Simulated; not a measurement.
# Unnamed-code run on Y₂GaNi₂ (Immm, 5 atoms in the cell): self-consistent single point

Level of theory: PBEsol, PAW files made with PBE (plane waves; the unnamed code).

Input:

Unnamed-code input:
```yaml
# Y2GaNi2
crystal:
  lattice:
    - [-2.085585, 2.665440, 4.124350]
    - [2.085585, -2.665440, 4.124350]
    - [2.085585, 2.665440, -4.124350]
  atoms:
    - { symbol: Y, position_ang: [0.000000, 2.665440, 1.667310] }
    - { symbol: Y, position_ang: [2.085585, 0.000000, 2.457040] }
    - { symbol: Ga, position_ang: [0.000000, 0.000000, 0.000000] }
    - { symbol: Ni, position_ang: [2.085585, 1.426490, -0.000000] }
    - { symbol: Ni, position_ang: [0.000000, 1.238950, 4.124350] }
kpoints:
  mp_grid: { grid: [6, 6, 6] }
hamiltonian:
  xc: pbesol
  pseudopotentials: { paw: { folder: ./paw }, kind: paw }
scf:
  occupations: { method: fermi_dirac, width: 0.0073 Ry }
output:
  forces: true
  eigenvalues: true
  stress: true
```

The program printed (abridged):

```
WARN basis.ecutwfc = 420 eV, the default
WARN dft: RAYON_NUM_THREADS=1 ignored (pool sized by the plan → 1); use --threads N
Pseudopotentials: kind: paw
Pseudopotential: Y, paw, valence charge 11
Pseudopotential: Ga, paw, valence charge 13
Pseudopotential: Ni, paw, valence charge 18
Crystal: 5 atoms, lattice volume = 91.709 Å³
Basis set: ecut = 420 eV, 1799 PW (Γ), exchange–correlation on 72×72×72 points (8 copies of the dense FFT grid, shifted against one another)
Bands: 43, of which v1, the nominal top of the filled ones, is band 36 counted from 1 (35 counted from 0)
Symmetry: 8 space group operations
Space group: Immm (ITA 71), of the structure as read, at distance tolerance 4.5e-5 Å
k-points: 46 of 216
PAW frozen core: Y, regenerated for the run's functional, and the local potential with it
PAW frozen core: Ga, regenerated for the run's functional, and the local potential with it
PAW frozen core: Ni, regenerated for the run's functional, and the local potential with it
Initial density: superposition of atomic densities (chi_scale 0.1, normalization cell, long waves kept (reshape's long-wave potential 0.00 eV rms))
Initial wavefunctions: pseudopotential atomic-orbital guess
Eigensolver: davidson
Functional: x = pbesol(κ = 0.804, μ = 0.12345679012345678), c = pbesol(β = 0.046)
SCF iter   1: F=—  HF=-22946.941470 eV  |F-HF|=—  |Δ(HF+E_count)|=         —  Δρ=6.96e-2  dr2=3.20e0  ethr=3.10e-3  ⟨swp⟩=6.0  Hψ=6985  notcnv=0
all-band conjugate gradients solve this SCF's bands
preconditioner: auto → Kerker (q_TF=auto, 2.614 Å⁻¹)
SCF iter   2: F=—  HF=-22946.428259 eV  |F-HF|=—  |Δ(HF+E_count)|=   5.13e-1  Δρ=2.08e-2  dr2=3.93e-1  ethr=3.10e-3  ⟨swp⟩=2.0  Hψ=3587  notcnv=0
SCF iter   3: F=—  HF=-22946.351563 eV  |F-HF|=—  |Δ(HF+E_count)|=   7.67e-2  Δρ=9.85e-3  dr2=1.64e-1  ethr=5.54e-4  ⟨swp⟩=2.0  Hψ=3207  notcnv=0
SCF iter   4: F=—  HF=-22946.332129 eV  |F-HF|=—  |Δ(HF+E_count)|=   1.94e-2  Δρ=6.99e-3  dr2=6.12e-2  ethr=2.31e-4  ⟨swp⟩=2.0  Hψ=3203  notcnv=0
SCF iter   5: F=—  HF=-22946.321479 eV  |F-HF|=—  |Δ(HF+E_count)|=   1.07e-2  Δρ=2.36e-3  dr2=5.69e-3  ethr=8.62e-5  ⟨swp⟩=2.0  Hψ=2862  notcnv=0
SCF iter   6: F=—  HF=-22946.321461 eV  |F-HF|=—  |Δ(HF+E_count)|=   1.75e-5  Δρ=6.65e-4  dr2=2.71e-4  ethr=8.01e-6  ⟨swp⟩=1.6  Hψ=2267  notcnv=0
SCF iter   7: F=—  HF=-22946.321457 eV  |F-HF|=—  |Δ(HF+E_count)|=   4.39e-6  Δρ=1.30e-4  dr2=1.90e-5  ethr=3.81e-7  ⟨swp⟩=2.0  Hψ=2671  notcnv=0
SCF iter   8: F=—  HF=-22946.321449 eV  |F-HF|=—  |Δ(HF+E_count)|=   8.10e-6  Δρ=3.98e-5  dr2=1.69e-6  ethr=2.67e-8  ⟨swp⟩=2.5  Hψ=3061  notcnv=0
SCF iter   9: F=-22946.321448 eV  HF=-22946.321448 eV  |F-HF|=5.90e-8  |Δ(HF+E_count)|=   3.44e-7  Δρ=1.15e-5  dr2=7.13e-8  ethr=1.41e-10  ⟨swp⟩=4.2  Hψ=8476  notcnv=0
SCF 1 converged in 9 iterations: F = -22946.321448 eV  dr2 = 7.13e-8
SCF converged after 9 iterations
Free energy (F): -22946.321448 eV
Harris-Foulkes:  -22946.321448 eV  (|F-HF|=5.90e-8)
Internal energy: -22946.204605 eV  (E = F + TS)
E sigma→0 (E₀):  -22946.263027 eV
Entropy (-TS):   -0.116843 eV (-23.369 meV/atom)
Fermi energy:    13.071596 eV
--- Per-component energies (eV) ---
  E_band       = -889.676447
  E_kinetic    = 1431.067188
  E_local      = -10126.174953  (includes V_loc(G=0)·N_el)
  E_nonlocal   = -265.760368
  E_hartree    = 5258.199813
  E_xc         = -643.985589
  E_vxc        = -759.696121  (∫ρ·V_xc dr)
  E_paw        = -10726.237342  (= ΣΔE_a)
  E_vpaw       = -1685.508931  (= ΣTr[D̂ρ^β])
  E_aug_tail   = 0.001639  (compensation charges beyond the density's cutoff)
  E_ewald      = -7874.870096
  E_core_change = 1.555104  (= ΣΔE_core)
  E_smearing   = -0.116843  (= −TS)
  E_closure    = -0.000000  (closes the sum)
  Σ components = -22946.321448   (vs F -22946.321448, Δ=0.00e0)
--- Forces (eV/Å), atoms counted from 1 ---
  atom   1  Y      0.00000000     0.00000000    -0.04725987
  atom   2  Y      0.00000000     0.00000000     0.04725987
  atom   3  Ga     0.00000000     0.00000000     0.00000000
  atom   4  Ni     0.00000000    -0.02789462     0.00000000
  atom   5  Ni     0.00000000     0.02789462     0.00000000
  max |Σ_I F_I| component: 6.94e-18 eV/Å
--- Stress (GPa, compression-positive) ---
       -2.887475       0.000000       0.000000
        0.000000      -2.475315       0.000000
        0.000000       0.000000      -2.119198
  P = ⅓ Tr σ = -2.4940 GPa (-24.940 kbar)
  The stress holds the Pulay correction. Without it, at fixed plane waves, as pw.x and ABINIT print it: P = -2.5178 GPa
--- Band table (eV; the first three rows and the last of 46) ---
  k-point 0: bands = ["-89.6719", "-89.6649", "-50.2674", "-50.2246", "-50.2178", "-50.2034", "-50.1965", "-50.1942", "-29.1617", "-29.0667", "-9.4629", "-9.3354", "-9.2396", "-9.0774", "-9.0443", "-9.0298", "-1.2054", "-1.1846", "-1.1806", [...]
  k-point 1: bands = ["-89.6717", "-89.6651", "-50.2647", "-50.2244", "-50.2181", "-50.2032", "-50.1969", "-50.1968", "-29.1524", "-29.0743", "-9.4237", "-9.3521", "-9.2206", "-9.1414", "-9.0602", "-9.0347", "-1.2025", "-1.1873", "-1.1831", [...]
  k-point 2: bands = ["-89.6713", "-89.6655", "-50.2586", "-50.2238", "-50.2186", "-50.2030", "-50.2027", "-50.1974", "-29.1336", "-29.0895", "-9.4153", "-9.4096", "-9.3170", "-9.1117", "-9.0320", "-9.0221", "-1.1979", "-1.1933", "-1.1881", [...]
  k-point 45: bands = ["-89.6719", "-89.6649", "-50.2674", "-50.2247", "-50.2178", "-50.2034", "-50.1965", "-50.1942", "-29.1333", "-29.0936", "-9.5107", "-9.4168", "-9.2733", "-9.0302", "-9.0059", "-8.9930", "-1.2065", "-1.1914", "-1.1793", [...]
```

The run converged in 9 iterations.

The starting cell comes from a database of computed structures (which also holds hypothetical and non-ambient phases and stackings), without a prior relaxation at this level. Spin polarisation is off. The unnamed code's pressure includes its estimate of the finite-basis (Pulay) stress.
